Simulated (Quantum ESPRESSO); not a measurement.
# Input and output of a self-consistent single point for Ni₃Hg (Pm-3m, 4 atoms in the cell) (Quantum ESPRESSO)

Method: PBEsol, GBRV 1.5 ultrasoft (PBESOL) pseudopotentials (plane waves; Quantum ESPRESSO).

Input:

```fortran
&control
    calculation = 'scf'
    prefix = 'scf'
    outdir = './out'
    pseudo_dir = './'
    tprnfor = .true.
    tstress = .true.
/
&system
    ibrav = 1
    celldm(1) = 7.0768542614
    nat = 4
    ntyp = 2
    ecutwfc = 50
    ecutrho = 400
    occupations = 'smearing'
    smearing = 'fd'
    degauss = 0.0073499
    nspin = 2
    starting_magnetization(1) = 0.111
/
&electrons
    conv_thr = 1e-10
    mixing_beta = 0.4
/
ATOMIC_SPECIES
Ni    58.6934  ni_pbesol_v1.4.uspp.F.UPF
Hg   200.5920  hg_pbesol_v1.uspp.F.UPF
ATOMIC_POSITIONS crystal
Ni    0.0000000000    0.5000000000    0.5000000000
Ni    0.5000000000    0.0000000000    0.5000000000
Ni    0.5000000000    0.5000000000    0.0000000000
Hg    0.0000000000    0.0000000000    0.0000000000
K_POINTS automatic
9 9 9  0 0 0
```

Log, with long lists cut:

```
     G-vector sticks info
     --------------------
     sticks:   dense  smooth     PW     G-vecs:    dense   smooth      PW
     Sum        1597     793    241                47937    16879    2801

     bravais-lattice index     =            1
     lattice parameter (alat)  =       7.0769  a.u.
     unit-cell volume          =     354.4221 (a.u.)^3
     number of atoms/cell      =            4
     number of atomic types    =            2
     number of electrons       =        66.00
     number of Kohn-Sham states=           40
     kinetic-energy cutoff     =      50.0000  Ry
     charge density cutoff     =     400.0000  Ry
     scf convergence threshold =      1.0E-10
     mixing beta               =       0.4000
     number of iterations used =            8  plain     mixing
     Exchange-correlation= SLA  PW   PSX  PSC
                           (   1   4  10   8   0   0   0)

     crystal axes: (cart. coord. in units of alat)
               a(1) = (   1.000000   0.000000   0.000000 )
               a(2) = (   0.000000   1.000000   0.000000 )
               a(3) = (   0.000000   0.000000   1.000000 )

     reciprocal axes: (cart. coord. in units 2 pi/alat)
               b(1) = (  1.000000  0.000000  0.000000 )
               b(2) = (  0.000000  1.000000  0.000000 )
               b(3) = (  0.000000  0.000000  1.000000 )

     ./ni_pbesol_v1.4.uspp.F.UPF
     Pseudo is Ultrasoft + core correction, Zval = 18.0
     Using radial grid of  865 points,  6 beta functions with:
     Q(r) pseudized with 10 coefficients,  rinner =    0.980   0.980   0.980
                                                       0.980   0.980

     ./hg_pbesol_v1.uspp.F.UPF
     Pseudo is Ultrasoft + core correction, Zval = 12.0
     Using radial grid of  985 points,  6 beta functions with:
     Q(r) pseudized with  8 coefficients,  rinner =    2.000   2.000   2.000
                                                       2.000   2.000

     atomic species   valence    mass     pseudopotential
     Ni               18.00    58.69340     Ni( 1.00)
     Hg               12.00   200.59200     Hg( 1.00)

     Starting magnetic structure
     atomic species   magnetization
     Ni              0.111
     Hg              0.000

     48 Sym. Ops., with inversion, found

   Cartesian axes

     site n.     atom                  positions (alat units)
         1        Ni     tau(   1) = (   0.0000000   0.5000000   0.5000000  )
         2        Ni     tau(   2) = (   0.5000000   0.0000000   0.5000000  )
         3        Ni     tau(   3) = (   0.5000000   0.5000000   0.0000000  )
         4        Hg     tau(   4) = (   0.0000000   0.0000000   0.0000000  )

     number of k points=    35  Fermi-Dirac smearing, width (Ry)=  0.0073
                       cart. coord. in units 2pi/alat
        k(    1) = (   0.0000000   0.0000000   0.0000000), wk =   0.0013717
        k(    2) = (   0.0000000   0.0000000   0.1111111), wk =   0.0082305
        k(    3) = (   0.0000000   0.0000000   0.2222222), wk =   0.0082305
   [... 32 lines left out ...]

     Dense  grid:    47937 G-vectors     FFT dimensions: (  45,  45,  45)

     Smooth grid:    16879 G-vectors     FFT dimensions: (  32,  32,  32)

     Initial potential from superposition of free atoms

     starting charge      59.9999, renormalised to      66.0000

     Self-consistent Calculation

     iteration #  1     ecut=    50.00 Ry     beta= 0.40
     Davidson diagonalization with overlap
     ethr =  1.00E-02,  avg # of iterations =  5.1

     total energy              =   -1101.33453145 Ry
     estimated scf accuracy    <      93.51438063 Ry

     total magnetization       =     1.96 Bohr mag/cell
     absolute magnetization    =     2.14 Bohr mag/cell

     iteration #  2     ecut=    50.00 Ry     beta= 0.40
     Davidson diagonalization with overlap
     ethr =  1.00E-02,  avg # of iterations =  3.1

     total energy              =   -1125.95505600 Ry
     estimated scf accuracy    <      82.82631592 Ry

     total magnetization       =     0.09 Bohr mag/cell
     absolute magnetization    =     0.20 Bohr mag/cell

     iteration #  3     ecut=    50.00 Ry     beta= 0.40
     Davidson diagonalization with overlap
     ethr =  1.00E-02,  avg # of iterations =  2.9

     total energy              =   -1136.13947962 Ry
     estimated scf accuracy    <       4.97681610 Ry

     total magnetization       =     0.99 Bohr mag/cell
     absolute magnetization    =     1.34 Bohr mag/cell

   [... 11 blocks of this kind left out ...]

     iteration # 15     ecut=    50.00 Ry     beta= 0.40
     Davidson diagonalization with overlap
     ethr =  5.86E-12,  avg # of iterations =  3.4

     total energy              =   -1136.74003431 Ry
     estimated scf accuracy    <          6.5E-10 Ry

     total magnetization       =     1.08 Bohr mag/cell
     absolute magnetization    =     1.23 Bohr mag/cell

     iteration # 16     ecut=    50.00 Ry     beta= 0.40
     Davidson diagonalization with overlap
     ethr =  9.78E-13,  avg # of iterations =  2.9

     Magnetic moment per site  (integrated on atomic sphere of radius R)
     atom   1 (R=0.292)  charge= 16.9581  magn=  0.3805
     atom   2 (R=0.292)  charge= 16.9581  magn=  0.3805
     atom   3 (R=0.292)  charge= 16.9581  magn=  0.3805
     atom   4 (R=0.292)  charge=  9.6265  magn= -0.0023

     End of self-consistent calculation

 ------ SPIN UP ------------

          k = 0.0000 0.0000 0.0000 (  2103 PWs)   bands (ev):

   -86.4728 -86.4584 -86.4584 -47.0613 -47.0613 -47.0613 -47.0009 -47.0009
   -47.0009 -46.9832 -46.9832 -46.9832   6.4312   8.0638   8.0638   8.6710
     8.6710   8.6710  12.4103  13.8191  13.8191  13.8191  14.4029  14.4029
    15.4648  15.4648  15.4648  15.6541  15.6541  15.8669  16.0065  16.0065
    16.0065  17.5892  17.5892  17.5892  22.3467  24.2122  24.2122  27.7550

          k = 0.0000 0.0000 0.1111 (  2100 PWs)   bands (ev):

   -86.4724 -86.4588 -86.4584 -47.0602 -47.0602 -47.0593 -47.0012 -47.0012
   -47.0009 -46.9855 -46.9841 -46.9841   6.5771   8.0936   8.1316   8.6801
     8.6801   8.6830  12.4421  13.8006  13.8346  13.8346  14.2954  14.4323
    15.2438  15.2438  15.4597  15.5895  15.6365  15.8227  15.8284  15.8284
    16.0066  16.8218  18.1029  18.1029  22.6991  24.2166  24.9559  27.5539

   [... 33 blocks of this kind left out ...]

 ------ SPIN DOWN ----------

          k = 0.0000 0.0000 0.0000 (  2103 PWs)   bands (ev):

   -85.9676 -85.9529 -85.9529 -46.5671 -46.5671 -46.5671 -46.5340 -46.5340
   -46.5340 -46.4790 -46.4790 -46.4790   6.4252   8.0748   8.0748   8.6876
     8.6876   8.6876  12.6175  14.2161  14.2161  14.2161  14.7106  14.7106
    15.8197  15.8197  15.8197  16.0348  16.0348  16.2830  16.5138  16.5138
    16.5138  17.5834  17.5834  17.5834  22.4975  24.3384  24.3384  27.7820

          k = 0.0000 0.0000 0.1111 (  2100 PWs)   bands (ev):

   -85.9672 -85.9533 -85.9529 -46.5658 -46.5658 -46.5652 -46.5344 -46.5344
   -46.5341 -46.4810 -46.4799 -46.4799   6.5711   8.1038   8.1421   8.6948
     8.6948   8.6990  12.6440  14.1985  14.2269  14.2269  14.5848  14.7424
    15.5771  15.5771  15.8133  15.9640  16.0174  16.2364  16.2929  16.2929
    16.5139  16.8688  18.1644  18.1644  22.8362  24.3408  25.0673  27.5864

   [... 33 blocks of this kind left out ...]

     the Fermi energy is    16.2271 ev

!    total energy              =   -1136.74003431 Ry
     estimated scf accuracy    <          8.0E-11 Ry
     smearing contrib. (-TS)   =      -0.01290758 Ry
     internal energy E=F+TS    =   -1136.72712673 Ry

     The total energy is F=E-TS. E is the sum of the following terms:
     one-electron contribution =    -649.25272356 Ry
     hartree contribution      =     371.06514509 Ry
     xc contribution           =    -144.40957431 Ry
     ewald contribution        =    -714.12997394 Ry

     total magnetization       =     1.08 Bohr mag/cell
     absolute magnetization    =     1.23 Bohr mag/cell

     convergence has been achieved in  16 iterations

     Forces acting on atoms (cartesian axes, Ry/au):

     atom    1 type  1   force =     0.00000000    0.00000000    0.00000000
   [... zero for the other atoms too ...]

     Total force =     0.000000     Total SCF correction =     0.000000

          total   stress  (Ry/bohr**3)                   (kbar)     P=      -72.61
  -0.00049356   0.00000000   0.00000000          -72.61        0.00        0.00
   0.00000000  -0.00049356   0.00000000            0.00      -72.61        0.00
   0.00000000   0.00000000  -0.00049356            0.00        0.00      -72.61

   JOB DONE.
```

The run converged in 16 iterations.

The starting cell comes from a database of computed structures (which also holds hypothetical and non-ambient phases and stackings), without a prior relaxation at this level. The run ended as a weak metallic ferromagnet with about 0.38 μB on each Ni, well below the deliberately high starting moments; no other magnetic order was tried. With a pressure of about -7 GPa the cell is away from its equilibrium volume at this level.

Cost on one core of a shared machine: roughly 70 s.
